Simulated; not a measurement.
# A computed series for Ta: response to strain

The reference is Ta in the bcc (W type) structure (space group Im-3m, No. 229; a = 3.320 Å; relaxed with 0.1 eV smearing). Axes: x, y, z lie along the cube axes.

Strains are applied to the cell and any free atomic positions relax.

Computed with plane-wave PAW DFT at the PBE level (unnamed code 420 eV), no SOC.

Candidates:
(a) uniaxial strain ε_zz = −1.50 %
(b) uniaxial strain ε_zz = −3.00 %
(c) uniaxial strain ε_zz = +0.50 %
(d) uniaxial strain ε_zz = +3.00 %

Notes on the quantities. energy relative to the base: free energy F.

Task: Order them by energy relative to the base, highest first.

Result: (b) uniaxial strain ε_zz = −3.00 % (+14 meV/atom), (d) uniaxial strain ε_zz = +3.00 % (+13 meV/atom), (a) uniaxial strain ε_zz = −1.50 % (+3.5 meV/atom), (c) uniaxial strain ε_zz = +0.50 % (+0.4 meV/atom)

Stability against distortions was not tested. The final runs are not spin-polarised.
